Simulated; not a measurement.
Base system: BN in the h-BN type structure (space group P6_3/mmc, No. 194; layered, stacked along the Cartesian z axis).

```
BN
1.0
    2.50643     0.00000     0.00000
   -1.25322     2.17063     0.00000
    0.00000     0.00000     6.61383
B N
2 2
Direct
  0.33333   0.66667   0.25000
  0.66667   0.33333   0.75000
  0.33333   0.66667   0.75000
  0.66667   0.33333   0.25000
```

Cartesian axes are those of the cell as printed.

Level of theory: PBE-D3(BJ) (PAW; 420 eV plane waves; without spin-orbit coupling).

The change: tensor shear ε_xy = +3.00 % (engineering shear γ = 0.0600); the atoms relax in the strained cell.

Question: Predict the stress tensor and what it implies for the stiffness.

Answer: Stress of the strained cell less that of the base (GPa, compression positive):
```
   0.18  -20.39    0.00
 -20.39    1.33    0.00
   0.00    0.00   -0.03
```

Then −Δσ/γ with γ = 2ε = 0.0600 gives secant stiffness values (nonlinear terms included at this strain): C66 ≈ 340 GPa.

As a check, the harmonic strain energy −½ V₀ Δσ:ε is 34 meV/atom; the computed energy rise is 34 meV/atom.

No phonon test of stability was made.
